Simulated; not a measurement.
Sc on the Si site in 4H silicon carbide. These are PBE, PAW (plane waves to 420 eV) values and carry that method's errors.

Input file:

Input:
```yaml
crystal:
  lattice:
    - [9.28226442, 0.0, 0.0]
    - [0.0, 10.71823572, 0.0]
    - [0.0, 0.0, 10.12928346]
  atoms:
    - { symbol: Sc, position: [-0.0058385479, -0.0022550545, 0.4989755418] }
    - { symbol: Si, position: [0.0001903896, -0.0007934002, 0.9996185846] }
    - { symbol: Si, position: [0.0056214874, 0.163990226, 0.2506346876] }
    - { symbol: Si, position: [-0.0004972369, 0.3339980328, 0.7496118735] }
    - { symbol: Si, position: [0.1614340105, 0.0838561313, 0.7464737427] }
    - { symbol: Si, position: [0.1730699169, 0.2504217929, 0.4991757021] }
    - { symbol: Si, position: [0.1666746092, 0.2493301539, 0.9993156627] }
    - { symbol: Si, position: [0.1663478613, 0.4160281507, 0.2504047324] }
    - { symbol: C, position: [0.0044902572, -0.0024995018, 0.183959186] }
    - { symbol: C, position: [0.0004660286, -0.0055831656, 0.6873502563] }
    - { symbol: C, position: [-0.0007965234, 0.1673058703, 0.4321024684] }
    - { symbol: C, position: [0.0008106289, 0.3335105419, 0.9374917169] }
    - { symbol: C, position: [0.1661195153, 0.0840182887, 0.9380547185] }
    - { symbol: C, position: [0.1657521846, 0.24983939, 0.1870584291] }
    - { symbol: C, position: [0.1633693077, 0.2469557902, 0.6833526921] }
    - { symbol: C, position: [0.1671751259, 0.4173801104, 0.437990835] }
    - { symbol: Si, position: [0.000944006, 0.4998122141, 0.4998917759] }
    - { symbol: Si, position: [0.0001092498, 0.5007467459, 1.0002451929] }
    - { symbol: Si, position: [-0.0003573022, 0.6674471466, 0.2498938667] }
    - { symbol: Si, position: [0.0062449171, 0.8336912734, 0.7484258734] }
    - { symbol: Si, position: [0.1659769888, 0.583504269, 0.7493093425] }
    - { symbol: Si, position: [0.1673111366, 0.7449021889, 0.5022263857] }
    - { symbol: Si, position: [0.1657540499, 0.7501738515, 1.0000884896] }
    - { symbol: Si, position: [0.1681215426, 0.9112279978, 0.2494702342] }
    - { symbol: C, position: [0.000216999, 0.5003920064, 0.1880600674] }
    - { symbol: C, position: [-0.0004324139, 0.4998079927, 0.6865310315] }
    - { symbol: C, position: [-0.0030277565, 0.6698028636, 0.4419884001] }
    - { symbol: C, position: [-0.0006676476, 0.8327662176, 0.9377071694] }
    - { symbol: C, position: [0.1668196522, 0.5825624659, 0.9382648485] }
    - { symbol: C, position: [0.1669246759, 0.7501697008, 0.1864624577] }
    - { symbol: C, position: [0.1650471151, 0.7476592285, 0.6924718809] }
    - { symbol: C, position: [0.1663972235, 0.911074048, 0.438018318] }
    - { symbol: Si, position: [0.3275960961, 0.0024268756, 0.5007740177] }
    - { symbol: Si, position: [0.3342226737, -0.0000006484, 1.0002053406] }
    - { symbol: Si, position: [0.3330078343, 0.1664124597, 0.2506996524] }
    - { symbol: Si, position: [0.3335299237, 0.3327300347, 0.7504982461] }
    - { symbol: Si, position: [0.4999874754, 0.08250487, 0.7500513468] }
    - { symbol: Si, position: [0.5002549457, 0.2492499623, 0.499527367] }
    - { symbol: Si, position: [0.5007697746, 0.2495838794, 0.9995383808] }
    - { symbol: Si, position: [0.499727548, 0.417046721, 0.2491551824] }
    - { symbol: C, position: [0.3334616813, 0.0000169338, 0.1864193883] }
    - { symbol: C, position: [0.3340228091, -0.0049429694, 0.690007468] }
    - { symbol: C, position: [0.3308466808, 0.1648320076, 0.4328303742] }
    - { symbol: C, position: [0.3342942816, 0.3332464774, 0.9380162749] }
    - { symbol: C, position: [0.5004323254, 0.0830652373, 0.937198723] }
    - { symbol: C, position: [0.4997777272, 0.2505796716, 0.1879096028] }
    - { symbol: C, position: [0.4997384435, 0.2507289919, 0.6869297887] }
    - { symbol: C, position: [0.4998391608, 0.4174503783, 0.4376588607] }
    - { symbol: Si, position: [0.3332820709, 0.5007898917, 0.5001491509] }
    - { symbol: Si, position: [0.3333059784, 0.499730546, 0.9990102502] }
    - { symbol: Si, position: [0.3336854751, 0.6674126702, 0.2496577482] }
    - { symbol: Si, position: [0.33345954, 0.8340479062, 0.7494550071] }
    - { symbol: Si, position: [0.5006562832, 0.5839514469, 0.7499095736] }
    - { symbol: Si, position: [0.5004553082, 0.7502796484, 0.4991248956] }
    - { symbol: Si, position: [0.4999864118, 0.7504904802, 1.0005724693] }
    - { symbol: Si, position: [0.4993868229, 0.9167200259, 0.2505930524] }
    - { symbol: C, position: [0.333110486, 0.5006689146, 0.1868031497] }
    - { symbol: C, position: [0.3326671237, 0.5006100198, 0.6872904698] }
    - { symbol: C, position: [0.334223364, 0.6669664138, 0.4377879747] }
    - { symbol: C, position: [0.3341708888, 0.8329111955, 0.9379128903] }
    - { symbol: C, position: [0.4992521861, 0.5836135143, 0.9384233224] }
    - { symbol: C, position: [0.5003694371, 0.7494714357, 0.1879015893] }
    - { symbol: C, position: [0.4998174481, 0.7491995597, 0.687089914] }
    - { symbol: C, position: [0.5005529843, 0.916121777, 0.4383891955] }
    - { symbol: Si, position: [0.6711164774, -0.0025594206, 0.4965160409] }
    - { symbol: Si, position: [0.6670665333, -0.0000938868, 1.0006547151] }
    - { symbol: Si, position: [0.6674619801, 0.1661948124, 0.2498121217] }
    - { symbol: Si, position: [0.6675351608, 0.3333906549, 0.7495167545] }
    - { symbol: Si, position: [0.8387912647, 0.0859744661, 0.7514108687] }
    - { symbol: Si, position: [0.8291744702, 0.2507725955, 0.5043116826] }
    - { symbol: Si, position: [0.8334618299, 0.25044011, 1.0005988717] }
    - { symbol: Si, position: [0.834222131, 0.4165198315, 0.2495878048] }
    - { symbol: C, position: [0.6661138514, 0.0001172084, 0.1865805658] }
    - { symbol: C, position: [0.6618675711, 0.0035924782, 0.6884383274] }
    - { symbol: C, position: [0.6700772336, 0.1620795985, 0.4366150592] }
    - { symbol: C, position: [0.6671478718, 0.3335359894, 0.9372007362] }
    - { symbol: C, position: [0.8340479083, 0.0828013457, 0.9377324967] }
    - { symbol: C, position: [0.8333936013, 0.2497628746, 0.1864493425] }
    - { symbol: C, position: [0.8344611572, 0.2511853024, 0.6816037887] }
    - { symbol: C, position: [0.8340235256, 0.4161919115, 0.4375714567] }
    - { symbol: Si, position: [0.6670181472, 0.5007376743, 0.5001278624] }
    - { symbol: Si, position: [0.6670527631, 0.5007186122, 1.000144782] }
    - { symbol: Si, position: [0.6670220282, 0.6659457472, 0.2502257186] }
    - { symbol: Si, position: [0.6669831432, 0.8331117732, 0.7491006407] }
    - { symbol: Si, position: [0.8330556519, 0.5838551222, 0.749259119] }
    - { symbol: Si, position: [0.830962939, 0.7448259608, 0.5004793092] }
    - { symbol: Si, position: [0.8335425645, 0.7506841605, 0.9993732746] }
    - { symbol: Si, position: [0.8335732444, 0.9113676587, 0.2518042227] }
    - { symbol: C, position: [0.6671754017, 0.5004023003, 0.187925124] }
    - { symbol: C, position: [0.6667617772, 0.5004424421, 0.6865497811] }
    - { symbol: C, position: [0.6676130891, 0.6668319638, 0.4380234225] }
    - { symbol: C, position: [0.6659700035, 0.833272164, 0.9385562725] }
    - { symbol: C, position: [0.8328183844, 0.5828096523, 0.9374320949] }
    - { symbol: C, position: [0.8327640034, 0.7501610842, 0.1866011811] }
    - { symbol: C, position: [0.8383518025, 0.7465006238, 0.6877760425] }
    - { symbol: C, position: [0.8287503037, 0.9132204327, 0.4359042981] }
  host:
    repeats: [3, 2, 1]
    atoms:
      - { symbol: Si, position: [0.0, 0.0, 0.4998514] }
      - { symbol: Si, position: [0.0, 0.0, 0.9998514] }
      - { symbol: Si, position: [0.0, 0.3333333, 0.2499071] }
      - { symbol: Si, position: [0.0, 0.6666667, 0.7499071] }
      - { symbol: Si, position: [0.5, 0.1666667, 0.7499071] }
      - { symbol: Si, position: [0.5, 0.5, 0.4998514] }
      - { symbol: Si, position: [0.5, 0.5, 0.9998514] }
      - { symbol: Si, position: [0.5, 0.8333333, 0.2499071] }
      - { symbol: C, position: [0.0, 0.0, 0.1872999] }
      - { symbol: C, position: [0.0, 0.0, 0.6872999] }
      - { symbol: C, position: [0.0, 0.3333333, 0.4379417] }
      - { symbol: C, position: [0.0, 0.6666667, 0.9379417] }
      - { symbol: C, position: [0.5, 0.1666667, 0.9379417] }
      - { symbol: C, position: [0.5, 0.5, 0.1872999] }
      - { symbol: C, position: [0.5, 0.5, 0.6872999] }
      - { symbol: C, position: [0.5, 0.8333333, 0.4379417] }
basis:
  ecutwfc: 420
  ecutrho_ratio: 4
  xc_grid: 2
kpoints:
  mp_grid: { grid: [2, 2, 2], shift: [0.5, 0.5, 0.5] }
hamiltonian:
  xc: pbe
  dispersion: none
  pseudopotentials: { kind: paw }
total_charge: -1
scf:
  n_extra_bands: 15
  occupations: { method: fermi_dirac, width: 0.01 }
relax:
  f_tol: 0.02
  max_steps: 90
checkpoint:
  write: qn1m0.run
  write_every: 1000
output:
  forces: true
  charged_corrections:
    epsilon: [7.024, 7.024, 7.321]
    static_epsilon: [10.344, 10.344, 11.025]
    defect_position: [0.0, 0.0, 0.499851]
```

Program output, shortened and rounded:

```
Relaxation: its limit of steps is 90 (relax.max_steps)
WARN dft: RAYON_NUM_THREADS=4 ignored (pool sized by the plan → 4); use --threads N
Pseudopotentials: kind: paw
Pseudopotential: Sc, paw, valence charge 11
Pseudopotential: Si, paw, valence charge 4
Pseudopotential: C, paw, valence charge 4
Functional definition: PBE
Crystal: 96 atoms, lattice volume = 1007.757 Å³
Basis set: ecut = 420 eV, 19673 PW (Γ), exchange–correlation on 128×144×144 points (8 copies of the dense FFT grid, shifted against one another)
Bands: 211, of which v1, the nominal top of the filled ones, is band 196 counted from 1 (195 counted from 0)
Symmetry: 1 space group operations
Space group: P1 (ITA 1), of the structure as read, at distance tolerance 1.0e-4 Å
k-points: 4 of 8 (time reversal used)
Initial density: superposition of atomic densities (neutral atoms scaled as one to the charged cell's electrons …
Initial wavefunctions: pseudopotential atomic-orbital guess
Eigensolver: davidson
Functional: x = pbe(κ = 0.804, μ = 0.219515), c = pbe(β = 0.066725)
SCF iter   1: F=—  HF=-44068.665661 eV  |F-HF|=—  |Δ(HF+E_count)|=         —  Δρ=4.48e-3  dr2=2.84e-1  ethr=1.77e-3  ⟨swp⟩=6.2  Hψ=4248  notcnv=0  defer=3
all-band conjugate gradients solve this SCF's bands
preconditioner: auto → Resta (q_TF=auto, 2.331 Å⁻¹)
SCF iter   2: F=—  HF=-44068.602625 eV  |F-HF|=—  |Δ(HF+E_count)|=   6.30e-2  Δρ=1.61e-3  dr2=3.54e-2  ethr=7.25e-5  ⟨swp⟩=2.0  Hψ=1852  notcnv=0  defer=36
SCF iter   3: F=—  HF=-44068.599077 eV  |F-HF|=—  |Δ(HF+E_count)|=   3.55e-3  Δρ=5.61e-4  dr2=3.43e-3  ethr=9.02e-6  ⟨swp⟩=4.0  Hψ=1624  notcnv=0  defer=36
SCF iter   4: F=—  HF=-44068.602669 eV  |F-HF|=—  |Δ(HF+E_count)|=   3.59e-3  Δρ=1.10e-4  dr2=1.31e-4  ethr=8.76e-7  ⟨swp⟩=3.0  Hψ=1614  notcnv=0  defer=36
SCF iter   5: F=—  HF=-44068.602693 eV  |F-HF|=—  |Δ(HF+E_count)|=   2.35e-5  Δρ=3.64e-5  dr2=1.37e-5  ethr=3.34e-8  ⟨swp⟩=2.0  Hψ=1588  notcnv=0  defer=36
SCF iter   6: F=-44068.602698 eV  HF=-44068.602698 eV  |F-HF|=2.32e-7  |Δ(HF+E_count)|=   5.14e-6  Δρ=7.53e-6  dr2=5.59e-7  ethr=2.55e-9  ⟨swp⟩=4.0  Hψ=2825  notcnv=0
SCF 1 converged in 6 iterations: F = -44068.602698 eV  dr2 = 5.59e-7
relax step   1: F+E_penalty+E_count = -44068.60269820 eV  Δ(F+E_penalty+E_count) = +0.000e0 eV  max|allowed force component| = 5.428e0 eV/Å  Δτ_max = 0.0000 Å  (6 SCF iters, dr2 threshold 1.00e-5 eV, accepted)
[...]
  atom  38  Si     0.00010900     0.00343403     0.00157133
  atom  39  Si     0.00051452     0.00339306    -0.00274985
  atom  40  Si    -0.00008894     0.00488132     0.00135707
  atom  41  C     -0.00031631     0.00005218     0.00131036
  atom  42  C      0.00076214     0.00041230    -0.00173660
  atom  43  C     -0.00118285    -0.00261413    -0.00035224
  atom  44  C     -0.00038627    -0.00320016    -0.00034063
  atom  45  C      0.00062531    -0.00052127     0.00099735
  atom  46  C      0.00040262    -0.00037573    -0.00047137
  atom  47  C      0.00035500     0.00095268     0.00032118
  atom  48  C     -0.00006549    -0.00269813    -0.00039025
  atom  49  Si    -0.00019032     0.00037986     0.00325775
  atom  50  Si     0.00029843     0.00092902     0.00020766
  atom  51  Si     0.00037590    -0.00218008     0.00034344
  atom  52  Si    -0.00008100    -0.00195200     0.00075707
  atom  53  Si     0.00024119    -0.00175109     0.00230403
  atom  54  Si    -0.00079114    -0.00374399     0.00304160
  atom  55  Si    -0.00004508    -0.00314070    -0.00397942
  atom  56  Si    -0.00013557    -0.00308624    -0.00187646
  atom  57  C      0.00006169    -0.00034093     0.00111089
  atom  58  C      0.00065917    -0.00085967    -0.00107551
  atom  59  C     -0.00056089     0.00272450    -0.00118837
  atom  60  C      0.00029820     0.00200531     0.00160216
  atom  61  C     -0.00009271     0.00070417     0.00080272
  atom  62  C     -0.00021793     0.00060035     0.00181483
  atom  63  C      0.00030990     0.00021897    -0.00056169
  atom  64  C     -0.00030055    -0.00065695    -0.00110955
  atom  65  Si     0.00086103    -0.00000427     0.00212113
  atom  66  Si    -0.00012121    -0.00308437    -0.00411577
  atom  67  Si    -0.00163293     0.00020267     0.00069153
  atom  68  Si     0.00051959     0.00100753     0.00017251
  atom  69  Si     0.00088491     0.00224821    -0.00094289
  atom  70  Si     0.00010431     0.00338522     0.00315015
  atom  71  Si     0.00063438     0.00418173    -0.00475325
  atom  72  Si    -0.00100630     0.00550648     0.00054122
  atom  73  C     -0.00009082     0.00070466     0.00120759
  atom  74  C     -0.00111396     0.00056928    -0.00051705
  atom  75  C     -0.00048989    -0.00097962    -0.00021220
  atom  76  C      0.00039088    -0.00341634    -0.00006407
  atom  77  C      0.00055541    -0.00140432     0.00051183
  atom  78  C     -0.00045943    -0.00078629    -0.00025392
  atom  79  C     -0.00211636     0.00151371     0.00053545
  atom  80  C      0.00084294    -0.00070995    -0.00014266
  atom  81  Si    -0.00156393    -0.00044825     0.00337039
  atom  82  Si    -0.00051561     0.00064072    -0.00088232
  atom  83  Si     0.00040398    -0.00205888     0.00038110
  atom  84  Si    -0.00026806    -0.00208154     0.00059616
  atom  85  Si    -0.00081355    -0.00345713     0.00229367
  atom  86  Si     0.00012064    -0.00075586     0.00425254
  atom  87  Si    -0.00189983    -0.00159867    -0.00390822
  atom  88  Si     0.00094406    -0.00306234    -0.00305649
  atom  89  C      0.00004126    -0.00158191     0.00135572
  atom  90  C     -0.00105003    -0.00085386    -0.00174842
  atom  91  C      0.00104133     0.00114391    -0.00051321
  atom  92  C     -0.00017627     0.00188115     0.00133164
  atom  93  C      0.00110947     0.00133319     0.00121401
  atom  94  C     -0.00022199     0.00062604     0.00177252
  atom  95  C      0.00015537    -0.00094938    -0.00300457
  atom  96  C      0.00074454     0.00261494    -0.00075251
  max |Σ_I F_I| component: 2.23e-5 eV/Å
--- Charged-cell corrections in eV (Makov–Payne, q = -1.000 e, ε = [10.344, 10.344, 11.025]) ---
  F (periodic)     = -44071.644921  (uncorrected; the corrections below are reported, never added to it)
  E_corr1          = +0.191797  (monopole, q²α_M/2ε̄L, of the cell on which ε is isotropic)
  F Makov-Payne    = -44071.453123  (F + E_corr1; no measured alignment; for a localised charge, not one spread in a band: unchecked)
  no potential alignment in this run, which stands beside a crystal …
--- Band table (eV) ---
--- Relaxed structure (5 steps of the walk, 5 accepted, 0 SCFs on fresh bases) ---
  F+E_penalty+E_count = -44071.64492057 eV   max|allowed force component| = 5.615e-3 eV/Å
  atoms:
    - { symbol: Sc, position: [8.12987e-05, 0.000490, 0.493159] }
    - { symbol: Si, position: [9.5697e-05, -0.000367, 1.001221] }
    - { symbol: Si, position: [9.41299e-05, 0.170652, 0.249153] }
    - { symbol: Si, position: [9.69493e-05, 0.332650, 0.749435] }
    - { symbol: Si, position: [0.165998, 0.082603, 0.752479] }
    - { symbol: Si, position: [0.166861, 0.253168, 0.498568] }
    - { symbol: Si, position: [0.167731, 0.250084, 0.999883] }
    - { symbol: Si, position: [0.167375, 0.416623, 0.250380] }
    - { symbol: C, position: [9.14472e-05, -0.000264, 0.191083] }
    - { symbol: C, position: [8.87245e-05, -0.000543, 0.704723] }
    - { symbol: C, position: [9.58094e-05, 0.188453, 0.429836] }
    - { symbol: C, position: [9.63022e-05, 0.332602, 0.937646] }
    - { symbol: C, position: [0.168269, 0.083830, 0.940754] }
    - { symbol: C, position: [0.168139, 0.250848, 0.185834] }
    - { symbol: C, position: [0.166867, 0.249623, 0.687173] }
    - { symbol: C, position: [0.169437, 0.419810, 0.438225] }
    - { symbol: Si, position: [8.54245e-05, 0.500139, 0.499194] }
    - { symbol: Si, position: [9.42188e-05, 0.498998, 0.999710] }
    - { symbol: Si, position: [9.70697e-05, 0.666137, 0.249666] }
    - { symbol: Si, position: [9.42402e-05, 0.833362, 0.752253] }
    - { symbol: Si, position: [0.166911, 0.582720, 0.749324] }
    - { symbol: Si, position: [0.169681, 0.747629, 0.498644] }
    - { symbol: Si, position: [0.166827, 0.748431, 1.000025] }
    - { symbol: Si, position: [0.170427, 0.914029, 0.249363] }
    - { symbol: C, position: [9.41888e-05, 0.499231, 0.187289] }
    - { symbol: C, position: [9.185e-05, 0.499449, 0.686867] }
    - { symbol: C, position: [9.38365e-05, 0.666238, 0.437562] }
    - { symbol: C, position: [9.43276e-05, 0.831113, 0.940766] }
    - { symbol: C, position: [0.166893, 0.582060, 0.937302] }
    - { symbol: C, position: [0.167270, 0.747775, 0.186042] }
    - { symbol: C, position: [0.166766, 0.749217, 0.687292] }
    - { symbol: C, position: [0.186097, 0.905128, 0.430140] }
    - { symbol: Si, position: [0.334094, -0.001963, 0.498979] }
    - { symbol: Si, position: [0.334137, 2.63649e-05, 0.999952] }
    - { symbol: Si, position: [0.333103, 0.165943, 0.249439] }
    - { symbol: Si, position: [0.333556, 0.332641, 0.749354] }
    - { symbol: Si, position: [0.500098, 0.082380, 0.749138] }
    - { symbol: Si, position: [0.500100, 0.247996, 0.499075] }
    - { symbol: Si, position: [0.500092, 0.249342, 0.999375] }
    - { symbol: Si, position: [0.500097, 0.415571, 0.249720] }
    - { symbol: C, position: [0.334670, -0.000158, 0.185916] }
    - { symbol: C, position: [0.332866, -0.000367, 0.687422] }
    - { symbol: C, position: [0.332562, 0.165927, 0.437461] }
    - { symbol: C, position: [0.334085, 0.333189, 0.937169] }
    - { symbol: C, position: [0.500089, 0.083077, 0.936785] }
    - { symbol: C, position: [0.500096, 0.249245, 0.186783] }
    - { symbol: C, position: [0.500094, 0.249101, 0.686633] }
    - { symbol: C, position: [0.500100, 0.413946, 0.437653] }
    - { symbol: Si, position: [0.335709, 0.499349, 0.499912] }
    - { symbol: Si, position: [0.333728, 0.499484, 0.999566] }
    - { symbol: Si, position: [0.333920, 0.665862, 0.250579] }
    - { symbol: Si, position: [0.333080, 0.833056, 0.749652] }
    - { symbol: Si, position: [0.500094, 0.583260, 0.749928] }
    - { symbol: Si, position: [0.500096, 0.750348, 0.499493] }
    - { symbol: Si, position: [0.500093, 0.750118, 1.000168] }
    - { symbol: Si, position: [0.500094, 0.916799, 0.251145] }
    - { symbol: C, position: [0.333985, 0.499513, 0.186845] }
    - { symbol: C, position: [0.334068, 0.499369, 0.687384] }
    - { symbol: C, position: [0.336238, 0.663458, 0.438317] }
    - { symbol: C, position: [0.333211, 0.832941, 0.937908] }
    - { symbol: C, position: [0.500095, 0.583427, 0.937964] }
    - { symbol: C, position: [0.500094, 0.749939, 0.187724] }
    - { symbol: C, position: [0.500093, 0.749797, 0.687315] }
    - { symbol: C, position: [0.500094, 0.917494, 0.438963] }
    - { symbol: Si, position: [0.666093, -0.001960, 0.498978] }
    - { symbol: Si, position: [0.666043, 2.7237e-05, 0.999952] }
    - { symbol: Si, position: [0.667093, 0.165943, 0.249442] }
    - { symbol: Si, position: [0.666631, 0.332641, 0.749350] }
    - { symbol: Si, position: [0.834180, 0.082606, 0.752487] }
    - { symbol: Si, position: [0.833330, 0.253170, 0.498569] }
    - { symbol: Si, position: [0.832457, 0.250093, 0.999890] }
    - { symbol: Si, position: [0.832813, 0.416622, 0.250376] }
    - { symbol: C, position: [0.665518, -0.000158, 0.185918] }
    - { symbol: C, position: [0.667323, -0.000367, 0.687418] }
    - { symbol: C, position: [0.667642, 0.165920, 0.437461] }
    - { symbol: C, position: [0.666101, 0.333193, 0.937169] }
    - { symbol: C, position: [0.831918, 0.083834, 0.940763] }
    - { symbol: C, position: [0.832054, 0.250851, 0.185838] }
    - { symbol: C, position: [0.833326, 0.249624, 0.687171] }
    - { symbol: C, position: [0.830750, 0.419805, 0.438218] }
    - { symbol: Si, position: [0.664490, 0.499356, 0.499910] }
    - { symbol: Si, position: [0.666462, 0.499488, 0.999569] }
    - { symbol: Si, position: [0.666268, 0.665869, 0.250574] }
    - { symbol: Si, position: [0.667106, 0.833058, 0.749655] }
    - { symbol: Si, position: [0.833280, 0.582728, 0.749319] }
    - { symbol: Si, position: [0.830503, 0.747620, 0.498646] }
    - { symbol: Si, position: [0.833363, 0.748430, 1.000024] }
    - { symbol: Si, position: [0.829755, 0.914034, 0.249371] }
    - { symbol: C, position: [0.666206, 0.499521, 0.186844] }
    - { symbol: C, position: [0.666126, 0.499373, 0.687384] }
    - { symbol: C, position: [0.663949, 0.663464, 0.438311] }
    - { symbol: C, position: [0.666975, 0.832943, 0.937909] }
    - { symbol: C, position: [0.833296, 0.582061, 0.937298] }
    - { symbol: C, position: [0.832922, 0.747784, 0.186042] }
    - { symbol: C, position: [0.833420, 0.749225, 0.687295] }
    - { symbol: C, position: [0.814080, 0.905123, 0.430145] }
```
